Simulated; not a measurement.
The reference is HgTe in the zinc blende structure (space group F-43m, No. 216).

```yaml
crystal:
  lattice:
    - [0.00000, 3.25489, 3.25489]
    - [3.25489, 0.00000, 3.25489]
    - [3.25489, 3.25489, 0.00000]
  atoms:
    - { symbol: Te, position: [0.75000, 0.75000, 0.75000] }
    - { symbol: Hg, position: [0.00000, 0.00000, 0.00000] }
```

The other end (x = 1) is HgSb in the zinc blende structure (space group F-43m, No. 216; a hypothetical phase, not in the database extracts checked): 32.75 Å³/atom, gap zero; this end may not be an ambient phase.

Level of theory: PBEsol, no spin-orbit coupling.

For the base:

```
Property           Result
---------------  --------
Volume per atom  34.48 Å³
```

The change: Sb replaces 50.0 % of the Te, ordered in a cell of 8 atoms (starting symmetry P-4m2) and fully relaxed.

Starting cell:

```xyz
8
Lattice="0.0000 -3.2273 -3.2273 0.0000 -3.2273 3.2273 -12.9092 0.0000 0.0000" Properties=species:S:1:pos:R:3 pbc="T T T"
Te    -8.0683    -1.6137    -1.6137
Sb    -4.8410    -1.6137     1.6137
Sb    -1.6137    -1.6137    -1.6137
Te   -11.2956    -1.6137     1.6137
Hg     0.0000     0.0000     0.0000
Hg    -9.6819    -3.2273     0.0000
Hg    -6.4546     0.0000     0.0000
Hg    -3.2273    -3.2273     0.0000
```

Task: What does the calculation give for the mean first-shell distances after the change?

Result: The mean first-shell distances amounts to Te–Hg 2.816 Å (end compound 2.819 Å), Sb–Hg 2.775 Å (end compound 2.771 Å).

Task: Estimate the effect on the volume per atom.

Result: The volume per atom shrinks by 0.98 Å³ to 33.50 Å³.

Each cell is one ordered arrangement of few atoms, which overstates ordering effects compared with a random alloy. With Hg and Te present, leaving out spin-orbit coupling can change the band edges. No phonon test of stability was made. The final runs are not spin-polarised. An odd electron count without spin: HgSb. The zero or small gap of HgTe can change with the level of theory.
